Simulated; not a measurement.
Input and report of a finite-temperature phonon run (PBEsol). The cell was generated from a structure type, relaxed within its symmetry, and need not be the phase found at ambient conditions. The cell is fixed at its relaxed static size. Melting and transitions to other phases are not modelled. No magnetic order is allowed for.

Input:
```yaml
crystal:
  lattice:
    - [3.9865108885, 0.0, 0.0]
    - [0.0, 3.9865108885, 0.0]
    - [0.0, 0.0, 3.9865108885]
  atoms:
    - { symbol: K, position: [0.0, 0.0, 0.0] }
    - { symbol: Nb, position: [0.5, 0.5, 0.5] }
    - { symbol: O, position: [0.0, 0.5, 0.5] }
    - { symbol: O, position: [0.5, 0.5, 0.0] }
    - { symbol: O, position: [0.5, 0.0, 0.5] }
kpoints:
  mp_grid: { grid: [6, 6, 6] }
hamiltonian:
  xc: pbesol
  pseudopotentials: { kind: paw }
scf:
  occupations: { method: fixed }
phonons:
  supercell: [2, 2, 2]
  self_consistent:
    temperatures: [100, 300, 800]
    max_frequency_error: 3.0
    max_frames: 240
checkpoint:
  write: run
output:
  stress: true
```

```
--- Phonons at temperature: the self-consistent harmonic approximation ---
  56 frames of 40 atoms (2×2×2 cells), in populations of 8, 8, 8 at 800 K and 8, 8 at 300 K and 8, 8 at 100 K: nothing lacks frames
  of 56 their SCF's own steps read whether they stand on a minimum of the electronic energy; no probe, look outside the group or whole filling of a shell is made of a frame, whatever scf.lower_state_search; one on another minimum than the …
  at 100 K
    the largest error of a frequency is 0.90 times what was asked for; the fitted model misses 10.7 % of the forces, every mode counted alike and far frames for less, of frames that it was not fitted to; the frames count as 15.3 of this …
    softest of the free energy's second derivatives: 67.26 ± 5.65 cm⁻¹ at q 0.0000 0.0000 0.0000; ahead of this temperature's last population 67.79
    the crystal stands in this phase at this temperature, as far as these wave vectors tell
    the ions' mean positions are those at rest
    free energy -7699.045154 ± 0.000494 eV a cell, of which vibrations 0.253969; entropy 27.692 ± 0.140 J/(mol·K) of cells
      by the supercell's own 117 modes alone, which lack the rigid motions: not to be laid beside figures on a mesh. There are none: the force constants hold no dipole–dipole term between the supercell's wave vectors
      the supercell's own free energy is the best Gaussian's, an upper bound on the crystal's: what lies beyond it on the fitted surface stands below, to be added
    pressure 1.6946 ± 0.0463 GPa; at rest -0.0063, so that the ions' motion makes +1.7009
      stress (GPa, positive in compression): xx 1.6946 ± 0.0463, yy 1.6946 ± 0.0463, zz 1.6946 ± 0.0463, yz 0.0000 ± 0.0000, xz 0.0000 ± 0.0000, xy -0.0000 ± 0.0000
      by the supercell's own 117 modes alone, which lack the rigid motions: in the warmth about 1/40 of what the motion makes, which no ± holds; not to be laid beside figures on a mesh
    beyond the Gaussian, in the hollow that it stands in and those that the ions reach from there, by exact statistics on the surface that is fitted to the frames (rings of 26 beads):
      free energy -0.004658 ± 0.000294 eV a cell
      leaving out a pair of frames, or group of many, changes the fitted energy by up to 0.16 k_B T, T the rings' temperature (one standard deviation); of these ± those of the frequencies lack the bias that few frames leave, and those of …
      pressure +0.4881 ± 0.0600 GPa; with it, by the rings' own mean, 2.1833 ± 0.0824, so that the ions' motion makes +2.1896: by the supercell's own 117 modes alone, as the Gaussian's
      mean square displacement, over the three axes, of site 2 from 0, O, the most changed: 0.01458 ± 0.00028 Å², of which +0.00188 beyond the Gaussian's
      softest frequency by how far the rings' centres move (above zero always: no sign of whether the crystal stands): 55.87 ± 1.97 cm⁻¹ at q 0.0000 0.0000 0.0000
    frequencies (cm⁻¹; below zero: imaginary; ±: error) of the harmonic crystal, of the Gaussian, of the free energy's second derivatives, each in its own ascending order
      q 0.0000 0.0000 0.0000
          -201.69       78.66 ±  1.92       67.26 ±  5.65
          -201.69       78.66 ±  1.92       67.26 ±  5.65
          -201.69       78.66 ±  1.92       67.26 ±  5.65
           181.33      185.32 ±  1.12      184.54 ±  1.17
           181.33      185.32 ±  1.12      184.54 ±  1.17
           181.33      185.32 ±  1.12      184.54 ±  1.17
           239.93      254.82 ±  2.13      253.09 ±  2.31
           239.93      254.82 ±  2.13      253.09 ±  2.31
           239.93      254.82 ±  2.13      253.09 ±  2.31
           485.55      508.85 ±  2.52      506.47 ±  4.16
           485.55      508.85 ±  2.52      506.47 ±  4.16
           485.55      508.85 ±  2.52      506.47 ±  4.16
      q 0.0000 0.0000 0.5000, and 2 like it
          -144.19       74.38 ±  1.07       69.81 ±  2.85
          -144.19       74.38 ±  1.07       69.81 ±  2.85
           140.42      161.90 ±  0.42      160.62 ±  0.53
           140.42      161.90 ±  0.42      160.62 ±  0.53
           158.40      180.50 ±  1.19      176.81 ±  1.92
           158.40      180.50 ±  1.19      176.81 ±  1.92
           183.45      188.07 ±  0.65      185.73 ±  1.01
           248.91      253.06 ±  1.79      246.97 ±  2.36
           264.79      273.25 ±  2.62      271.35 ±  2.66
           319.52      319.38 ±  1.09      317.38 ±  1.25
           319.52      319.38 ±  1.09      317.38 ±  1.25
           446.51      453.62 ±  1.45      446.85 ± 10.86
           450.33      485.36 ±  2.36      482.44 ±  4.12
           450.33      485.36 ±  2.36      482.44 ±  4.12
           800.39      809.94 ±  2.86      787.47 ±  5.36
      q 0.0000 0.5000 0.5000, and 2 like it
           -99.88       73.84 ±  2.68       69.47 ±  4.41
           150.46      151.18 ±  1.34      148.55 ±  1.52
           154.13      157.99 ±  0.92      155.11 ±  1.64
           154.13      157.99 ±  0.92      155.11 ±  1.64
           158.43      161.58 ±  0.49      160.21 ±  0.61
           256.84      264.29 ±  1.08      260.55 ±  1.41
           256.84      264.29 ±  1.08      260.55 ±  1.41
           318.70      318.01 ±  1.48      315.66 ±  1.66
           318.70      318.01 ±  1.48      315.66 ±  1.66
           389.15      396.77 ±  0.83      387.34 ±  5.19
           392.04      396.77 ±  0.83      387.34 ±  5.19
           392.04      428.29 ±  1.56      426.53 ±  1.66
           427.70      443.01 ±  1.45      439.26 ±  3.36
           481.42      535.66 ±  2.25      505.06 ±  4.89
           847.67      854.75 ±  2.10      833.95 ±  3.63
      q 0.5000 0.5000 0.5000
           141.54      142.58 ±  2.69      140.18 ±  2.89
           141.54      142.58 ±  2.69      140.18 ±  2.89
           141.54      142.58 ±  2.69      140.18 ±  2.89
```

 A stable verdict is local, and a supercell this small can stiffen soft modes, so the symmetric phase can look stable where the real crystal is distorted.

Cost: around 3 core-hours (rough).

The program is a first-principles code.
